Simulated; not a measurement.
Given:

```xyz
4
Lattice="3.9174 0.0000 0.0000 1.9587 3.3926 0.0000 0.0000 0.0000 7.3607" Properties=species:S:1:pos:R:3 pbc="T T T"
Cu     3.9174     2.2617     4.3027
Cu     1.9587     1.1309     3.0580
I      1.9587     1.1309     5.6526
I      3.9174     2.2617     1.7081
```

No spin polarisation.

Method: r2SCAN+rVV10 (PAW; 500 eV plane waves; no spin-orbit coupling), earlier PAW set. Settings: 9×9×5 k-points, 0.05 eV Fermi–Dirac smearing.

Problem. Predict the gap character, band gap, pressure and valence-band top at Γ.

Solution. 
- Gap character = direct at Γ
- Band gap = 1.80 eV
- Pressure (mean of the normal stresses, compression positive) = 3.06 GPa
- Valence-band top at Γ (three highest levels, from the VBM) = 0.00, 0.00, -0.38 eV

With I present, leaving out spin-orbit coupling can change the band edges. The cells carry an imposed strain or load. Stability against distortions was not tested. All final runs are without spin polarisation. The cell was made from CuI (space group P-3m1, No. 164; a cell from a computed database, its experimental status unchecked; layered, stacked along the Cartesian z axis) by this change: biaxial strain −4.33 %, plane normal [001], relaxed out of plane. This is not the structure that CuI has at room temperature and ambient pressure.
